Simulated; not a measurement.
**Zn(O,Se): Zn₄O₃Se**

A 16-atom cell of Zn(O,Se) started in the wurtzite structure, site fractions O 0.750, Se 0.250, short-range order -0.11 among the nearest mixed sites (0 is random, a negative value favours unlike neighbours), space group Pmc2_1 at the end, an ordered arrangement that its symmetry holds.

The mixing enthalpy is taken against the end members in the wurtzite type (which need not be the stable form of ZnSe), relaxed in the same cell and mesh.

All values below come from PBE (plane waves to 420 eV, PAW). Scalar-relativistic, without spin–orbit coupling; PBE gaps are too small against experiment. Its k-point mesh 3×4×4, Fermi–Dirac width 0.01 eV.

* **volume per atom**: 14.50 Å³
* **O–Zn bonds (within 1.22 times the sum of covalent radii)**: 2.028 Å on average, from 2.005 to 2.065 (24)
* **Se–Zn bonds (within 1.22 times the sum of covalent radii)**: 2.440 Å on average, from 2.412 to 2.482 (8)
* **mixing enthalpy per site of the mixed sublattice**: 159 meV
* **departure of the mean lattice parameter from Vegard's line**: -0.5 %
* **PBE gap over the mesh and listed points off it**: 0.75 eV

```xyz
16
Lattice="7.0289 0.0000 0.0000 0.0000 5.9173 0.0000 0.0000 0.0000 5.5763" Properties=species:S:1:pos:R:3 pbc="T T T"
Zn     0.2779     2.0916     0.1166
Zn     3.2365     2.0916     0.1166
Zn     1.7572     5.0092     0.0877
Zn     5.2717     4.5618    -0.3720
Zn     1.7572     0.9081     2.8759
Zn     5.2717     1.3555     2.4161
Zn     3.2365     3.8257     2.9047
Zn     0.2779     3.8257     2.9047
O      0.1880     1.9807     2.1167
O      3.3264     1.9807     2.1167
O      1.7572     4.9432     2.1353
Se     5.2717     4.8153     2.0692
O      1.7572     0.9740     4.9235
Se     5.2717     1.1020     4.8574
O      3.3264     3.9366     4.9048
O      0.1880     3.9366     4.9048
```
